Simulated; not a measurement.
Start of a relaxation of (B,Al)N alloy cell Al3B5N8 (wurtzite start), prepared with a machine-learned potential:

```xyz
32
Lattice="5.7140 0.0277 -0.0504 -2.8321 5.0503 -0.0138 -0.0824 -0.0732 8.8199" Properties=species:S:1:pos:R:3 pbc="T T T"
B      0.1368     1.7723    -0.1036
B     -0.0568     1.6906     4.3486
Al    -1.3480     4.2353     0.1010
Al    -1.4040     4.2533     4.1099
Al     2.9156     1.7151    -0.0019
B      2.7543     1.6546     4.4066
Al     1.4480     4.2958     0.0743
B      1.3426     3.6672     4.3973
B      1.3941     1.4005     2.2661
B      1.3743     0.8236     6.5157
B      0.0239     3.3266     2.1966
B     -0.0189     3.2929     6.5160
B      3.8079     0.6563     2.5135
Al     4.2707     0.7621     6.3471
B      3.1266     3.0838     2.4106
Al     2.8713     3.3215     6.4735
N      0.3326     1.9523     1.4571
N      0.0645     1.6969     5.8951
N     -1.4769     3.8535     1.9777
N     -1.3383     4.2536     6.0128
N      2.8481     1.6983     1.8504
N      2.6503     1.5500     5.9170
N      1.0634     4.4344     1.8575
N      1.2658     4.0086     5.8425
N      1.3381     1.0273     3.7204
N      1.3019     0.8465     8.1142
N      0.0950     3.1587     3.7711
N     -0.0185     3.2015     8.0647
N      4.1808     1.0450     3.8992
N      4.4083     0.8999     8.2383
N      2.7126     3.2247     3.8686
N      2.8081     3.3480     8.2843
```

These are PBE (plane waves to 420 eV, PAW) values and carry that method's errors. Spin–orbit coupling is left out. Its k-point mesh 4×4×2, Fermi–Dirac width 0.01 eV.

Held fixed: nothing of the cell; free forces relaxed under 0.03 eV/Å.

**Question.** What does it relax into, and how much energy is released?

**Answer.** The energy falls by 1.099 eV, and the end has space group Cm.

```xyz
32
Lattice="5.8338 0.1876 -0.0580 -2.7487 4.7669 -0.0005 -0.0962 -0.0545 9.0072" Properties=species:S:1:pos:R:3 pbc="T T T"
B      0.2244     1.7172    -0.0749
B      0.3975     1.8176     4.5387
Al    -1.2530     4.0414     0.0143
Al    -1.4388     3.9346     4.2911
Al     3.0446     1.7266     0.0105
B      2.7661     1.5664     4.4966
Al     1.6453     4.1530     0.0103
B      1.3668     3.9931     4.4963
B      1.4363     0.9168     2.2523
B      1.4573     0.8304     6.6803
B      0.1386     3.1675     2.2520
B      0.0739     3.2296     6.6801
B      3.9475     0.6883     2.5296
Al     4.4056     0.9529     6.5517
B      2.6624     3.1232     2.4743
Al     2.9537     3.2916     6.6093
N      0.3523     1.7911     1.5381
N      0.1588     1.6802     6.0182
N     -1.1083     4.1250     1.8781
N     -1.2833     4.0244     6.1913
N      2.9676     1.7065     1.8886
N      2.7244     1.5537     6.0322
N      1.5890     4.0968     1.8884
N      1.3348     3.9636     6.0320
N      1.3763     0.9743     3.8514
N      1.3894     0.9208     8.2606
N      0.1581     3.0870     3.8512
N      0.1178     3.1258     8.2605
N      3.9614     0.6964     3.9543
N      4.5884     1.0584     8.4150
N      2.7479     3.1726     3.9581
N      3.0146     3.3269     8.4140
```
